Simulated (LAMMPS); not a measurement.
One boundary with several potentials: a symmetric tilt boundary about [1-10] in Ta (bcc), boundary plane (112) of one grain on (-1-12) of the other, Σ3.

Potentials compared:
- EAM-type CuTa.eam.alloy: classical force field (static), pair style eam/alloy, file CuTa.eam.alloy (LAMMPS); X. W. Zhou, R. A. Johnson,  H. N. G. Wadley, Phys. Rev. B, 69, 144113 (2004)
- SNAP Ta06A.snap: machine-learned potential (static), pair style snap, file Ta06A.snap (LAMMPS); Thompson, Swiler, Trott, Foiles and Tucker, arxiv.org, 1409.3880 (2014)
- Ta_param.pod: machine-learned potential (static), pair style pod, file Ta_param.pod (LAMMPS)

```json
[
 {"potential": "EAM-type CuTa.eam.alloy", "energy": "0.272 J/m²", "excess volume": "0.01 Å", "lattice constant": "3.303 Å"},
 {"potential": "Ta_param.pod", "energy": "0.359 J/m²", "excess volume": "0.12 Å", "lattice constant": "3.300 Å"},
 {"potential": "SNAP Ta06A.snap", "energy": "0.474 J/m²", "excess volume": "0.05 Å", "lattice constant": "3.316 Å"}
]
```
